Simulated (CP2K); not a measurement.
**Input and output of a self-consistent single point for Hf2Ni (I4/mcm, 6 atoms in the cell) (CP2K)**

Computed with PBEsol, GPW, DZVP-MOLOPT-SR-GTH basis, GTH-PBE potentials (GTH_POTENTIALS) (CP2K).

Input as run:

```
&GLOBAL
  PROJECT run
  RUN_TYPE ENERGY_FORCE
  PRINT_LEVEL LOW
&END GLOBAL
&FORCE_EVAL
  METHOD Quickstep
  STRESS_TENSOR ANALYTICAL
  &DFT
    BASIS_SET_FILE_NAME BASIS_MOLOPT
    POTENTIAL_FILE_NAME GTH_POTENTIALS
    &QS
      METHOD GPW
      EPS_DEFAULT 1E-10
    &END QS
    &MGRID
      CUTOFF 600
      REL_CUTOFF 40
      NGRIDS 5
    &END MGRID
    &SCF
      SCF_GUESS ATOMIC
      EPS_SCF 1E-6
      MAX_SCF 100
      ADDED_MOS 14
      &DIAGONALIZATION
        ALGORITHM STANDARD
      &END DIAGONALIZATION
      &MIXING
        METHOD BROYDEN_MIXING
        ALPHA 0.3
        NBUFFER 12
      &END MIXING
      &SMEAR ON
        METHOD FERMI_DIRAC
        ELECTRONIC_TEMPERATURE [K] 1160.45
      &END SMEAR
    &END SCF
    &KPOINTS
      SCHEME MONKHORST-PACK 6 6 6
      GAMMA_CENTERED T
    &END KPOINTS
    &XC
      &XC_FUNCTIONAL
        &PBE
          PARAMETRIZATION PBESOL
        &END PBE
      &END XC_FUNCTIONAL
    &END XC
    &PRINT
      &MO
        EIGENVALUES T
        OCCUPATION_NUMBERS T
        NDIGITS 8
        FILENAME mo
        &EACH
          QS_SCF 0
        &END EACH
        ADD_LAST NUMERIC
      &END MO
      &MULLIKEN OFF
      &END MULLIKEN
    &END PRINT
  &END DFT
  &SUBSYS
    &CELL
      ABC 5.20113900 5.20113862 5.20113926
      ALPHA_BETA_GAMMA 104.67703356 104.67703677 119.55504468
      PERIODIC XYZ
    &END CELL
    &COORD
      SCALED
      Hf       0.83439000     0.66561000     0.50000000
      Hf       0.16561000     0.33439000     0.50000000
      Hf       0.66561000     0.16561000     0.83122000
      Hf       0.33439000     0.83439000     0.16878000
      Ni       0.75000000     0.75000000     0.00000000
      Ni       0.25000000     0.25000000     0.00000000
    &END COORD
    &KIND Hf
      BASIS_SET DZVP-MOLOPT-SR-GTH-q12
      POTENTIAL GTH-PBE-q12
    &END KIND
    &KIND Ni
      BASIS_SET DZVP-MOLOPT-SR-GTH-q18
      POTENTIAL GTH-PBE-q18
    &END KIND
  &END SUBSYS
  &PRINT
    &FORCES ON
    &END FORCES
    &STRESS_TENSOR ON
    &END STRESS_TENSOR
  &END PRINT
&END FORCE_EVAL
```

The program printed (abridged):

```
 GLOBAL| Method name                                                        CP2K
 GLOBAL| Project name                                                        run
 GLOBAL| Run type                                                   ENERGY_FORCE

 TOTAL NUMBERS AND MAXIMUM NUMBERS

  Total number of            - Atomic kinds:                                   2
                             - Atoms:                                          6
                             - Shell sets:                                     6
                             - Shells:                                        48
                             - Primitive Cartesian functions:                 36
                             - Cartesian basis functions:                    186
                             - Spherical basis functions:                    156

  Maximum angular momentum of- Orbital basis functions:                        3
                             - Local part of the GTH pseudopotential:          2
                             - Non-local part of the GTH pseudopotential:      4

 SCF PARAMETERS         Density guess:                                    ATOMIC
                        max_scf:                                             100
                        max_diis:                                              4
                        eps_scf:                                        1.00E-06
                        eps_diis:                                       1.00E-01
                        eps_eigval:                                     1.00E-05
                        level_shift [a.u.]:                             0.000000
                        added MOs                                        14    0
                        Mixing method:                            BROYDEN_MIXING
                                                charge density mixing in g-space
                        Smear method:                                FERMI_DIRAC
                        Electronic temperature [K]:                       1160.5
                        Electronic temperature [a.u.]:                  3.67E-03
                        Accuracy threshold:                             1.00E-10
                        No outer SCF

 Extrapolation method: initial_guess

 Number of electrons:                                                         84
 Number of occupied orbitals:                                                 42
 Number of molecular orbitals:                                                56

 Number of orbital functions:                                                156
 Number of independent orbital functions:                                    156

 SCF WAVEFUNCTION OPTIMIZATION

  Step     Update method      Time    Convergence         Total energy    Change
     1 NoMix/Diag. 0.30E+00      -     1.55434009      -536.7062921358 -5.37E+02
     2 Broy./Diag. 0.30E+00      -     0.87907235      -528.9122124276  7.79E+00
     3 Broy./Diag. 0.30E+00      -     0.80700928      -567.2720679025 -3.84E+01
     4 Broy./Diag. 0.30E+00      -     0.13196570      -530.5260318864  3.67E+01
     5 Broy./Diag. 0.30E+00      -     0.08348346      -534.8504310941 -4.32E+00
     6 Broy./Diag. 0.30E+00      -     0.08884842      -537.0595668248 -2.21E+00
     7 Broy./Diag. 0.30E+00      -     0.03331539      -533.7626259858  3.30E+00
   [... 4 lines left out ...]
    12 Broy./Diag. 0.30E+00      -     0.00019366      -534.9649227683 -2.24E-03
    13 Broy./Diag. 0.30E+00      -     0.00002111      -534.9679016740 -2.98E-03
    14 Broy./Diag. 0.30E+00      -     0.00000209      -534.9674067500  4.95E-04
    15 Broy./Diag. 0.30E+00      -     0.00000655      -534.9674584932 -5.17E-05
    16 Broy./Diag. 0.30E+00      -     0.00000017      -534.9672322283  2.26E-04

  *** SCF run converged in    16 steps ***

  Electronic density on regular grids:        -83.9999999464        0.0000000536
  Core density on regular grids:               83.9999999932       -0.0000000068
  Total charge density on r-space grids:        0.0000000469
  Total charge density g-space grids:           0.0000000469

  Overlap energy of the core charge distribution:               0.00000000012100
  Self energy of the core charge distribution:               -812.43300030876912
  Core Hamiltonian energy:                                    207.27218892561459
  Hartree energy:                                             127.65031764785161
  Exchange-correlation energy:                                -57.44963252917468
  Electronic entropic energy:                                  -0.00710596329945
  Fermi energy:                                                 0.41610355822508

  Total energy:                                              -534.96723222826074
  Total energy (extrapolated to T->0):                       -534.96367924661104

 ENERGY| Total FORCE_EVAL ( QS ) energy [hartree]           -534.967233233236584

 FORCES| Atomic forces [hartree/bohr]
 FORCES|   Atom     x               y               z               |f|
 FORCES|      1  5.34370690E-04 -3.13437226E-04  2.17139227E-06   6.19515653E-04
 FORCES|      2 -5.34375266E-04  3.13440541E-04 -2.16890063E-06   6.19521268E-04
 FORCES|      3  1.00528702E-06 -2.47785430E-06 -6.25342677E-04   6.25348394E-04
 FORCES|      4 -1.00292352E-06  2.48097426E-06  6.25339800E-04   6.25345526E-04
 FORCES|      5 -1.43957445E-04 -2.45938640E-04 -2.24530268E-04   3.62799396E-04
 FORCES|      6  1.43958545E-04  2.45929761E-04  2.24525634E-04   3.62790946E-04
 FORCES| Sum    -1.11283928E-09 -2.44458492E-09 -5.01898313E-09
 FORCES| Total atomic force                                       5.69250370E-09

 STRESS| Analytical stress tensor [bar]
 STRESS|                        x                   y                   z
 STRESS|      x       -1.92353928367E+04  -1.61330661965E+03   7.61469012272E+00
 STRESS|      y       -1.61330661965E+03  -2.10638476640E+04   1.35474234018E+01
 STRESS|      z        7.61469012272E+00   1.35474234018E+01  -1.82577296741E+04
 STRESS| 1/3 Trace                                            -1.95189900583E+04
```

The run converged in 16 iterations. By symmetry the forces on Ni should vanish in this structure. The printed 3.6E-04 hartree/bohr is a numerical artefact, over half as large as the forces on Hf, so those are only rough too.

The starting cell comes from a database of computed structures (which also holds hypothetical and non-ambient phases and stackings), without a prior relaxation at this level. Spin polarisation is off. Values carry the incompleteness of an atom-centred basis. The potentials were made for another functional than the one used.

Cost on one core of a shared machine: roughly 3 min.
